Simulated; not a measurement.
Unnamed-code run on Fe₂Si (I4mm, 3 atoms in the cell): self-consistent single point.

Method of the run: PBEsol, default PAW files made with PBE (plane waves; the unnamed code).

```
Fe2Si
1.0
   -1.34344     1.34344     4.43921
    1.34344    -1.34344     4.43921
    1.34344     1.34344    -4.43921
Fe Si
2 1
Cartesian
  0.00000   0.00000   3.06538
  0.00000   0.00000   5.86304
  0.00000   0.00000   0.00000
```
Moments meant for the start (each program seeds them in its own way; μB, in the order of the atoms Fe Fe Si): 4.0 4.0 0.0.

Reference input (self-consistent single point, DFT, PBEsol, plane waves, default PAW files made with PBE): basis.ecutwfc = 420 eV; kpoints.mp_grid.grid = 12 12 12; hamiltonian.xc = pbesol; hamiltonian.pseudopotentials = {kind: paw} (the program's default PAW files); magnetization.spin_polarized = true; scf.occupations.method = gaussian; scf.occupations.width = 0.1 eV. This run's input differs from it in these lines:

Unnamed-code input:
```diff
@@ -12,3 +12,3 @@
 kpoints:
-  mp_grid: { grid: [12, 12, 12] }
+  mp_grid: { grid: [9, 9, 9] }
 hamiltonian:
@@ -19,3 +19,3 @@
 scf:
-  occupations: { method: gaussian, width: 0.1 }
+  occupations: { method: gaussian, width: 0.05 }
 output:
```

Log, with long lists cut:

```
SCF iter   1: F=—  HF=-9522.376267 eV  |F-HF|=—  |Δ(HF+E_count)|=         —  Δρ=3.17e-1 (↑3.17e-1 ↓1.80e-1)  dr2=5.13e0  dr2_m=1.78e1  M=2.331 μB ∫|m|=2.596 μB  β_m=0.30  ethr=3.10e-3  ⟨swp⟩=5.4  Hψ=16517  notcnv=0
Mixer restart at iter 1: flushing history
all-band conjugate gradients solve this SCF's bands
preconditioner: auto → Kerker (q_TF=auto, 2.782 Å⁻¹)
spin=Collinear: Kerker preconditioning applied to the charge; magnetization (m = ρ↑ − ρ↓) channel mixes plain (no charge-response kernel on spin).
   [... lines left out ...]
SCF iter  13: F=—  HF=-9520.242483 eV  |F-HF|=—  |Δ(HF+E_count)|=   2.37e-9  Δρ=7.18e-6 (↑7.18e-6 ↓3.87e-6)  dr2=3.01e-8  dr2_m=9.10e-10  M=2.215 μB ∫|m|=2.488 μB  β_m=0.81  ethr=4.52e-10  ⟨swp⟩=2.2  Hψ=5012  notcnv=0  defer=383
SCF iter  14: F=-9520.242483 eV  HF=-9520.242483 eV  |F-HF|=4.85e-9  |Δ(HF+E_count)|=   6.20e-9  Δρ=2.54e-6 (↑1.61e-6 ↓2.54e-6)  dr2=5.43e-9  dr2_m=8.57e-11  M=2.215 μB ∫|m|=2.489 μB  ethr=8.36e-11  ⟨swp⟩=7.2  Hψ=16049  notcnv=0
SCF 1 converged in 14 iterations: F = -9520.242483 eV  dr2 = 5.43e-9
Magnetization: 2.2148 μB (19.1074 up, 16.8926 down)
Absolute magnetization: 2.4886 μB (∫|ρ↑−ρ↓|, with the PAW one-centre terms)
Spin contamination: 0.0320 ħ² per cell (⟨S²⟩ above its minimum at these occupations)
Per-site moments (μB) at R_I (Å): [(1.0799616671711876, 0.9671419337063752), (1.2368834660456633, 0.9793707523831667), (-0.05083336425735311, 0.9671419337063752)]
Free energy (F): -9520.242483 eV
Internal energy: -9520.239196 eV  (E = F + TS)
E sigma→0 (E₀):  -9520.240840 eV
Entropy (-TS):   -0.003287 eV (-1.096 meV/atom)
Fermi energy:    18.175042 eV
--- Forces (eV/Å), atoms counted from 1 ---
  atom   1  Fe     0.00000000     0.00000000    -0.67702226
  atom   2  Fe    -0.00000000    -0.00000000     0.50094348
  atom   3  Si    -0.00000000     0.00000000     0.17607233
--- Stress (GPa, compression-positive) ---
       -6.486446      -0.000000      -0.000000
       -0.000000      -6.486446      -0.000000
        0.000000       0.000000      -6.197419
  P = ⅓ Tr σ = -6.3901 GPa (-63.901 kbar)
  The stress holds the Pulay correction. Without it, at fixed plane waves, as pw.x and ABINIT print it: P = -6.4785 GPa
```

The run converged in 14 iterations. Against the reference run the free energy rises by 1.7 meV/atom, the pressure goes from -5.86 to -6.39 GPa, the largest force moves little (0.686 to 0.677 eV/Å) and the size of the net moment goes from 0.77 to 0.74 μB/atom.

The starting cell comes from a database of computed structures (which also holds hypothetical and non-ambient phases and stackings), without a prior relaxation at this level. Its lattice was rescaled by up to half a per cent. One atom was moved a little off its site on purpose. The magnetic order is the one reached from the typed start; others were not searched systematically. With a pressure of about -6 GPa the cell is away from its equilibrium volume at this level. The unnamed code's pressure includes its estimate of the finite-basis (Pulay) stress.
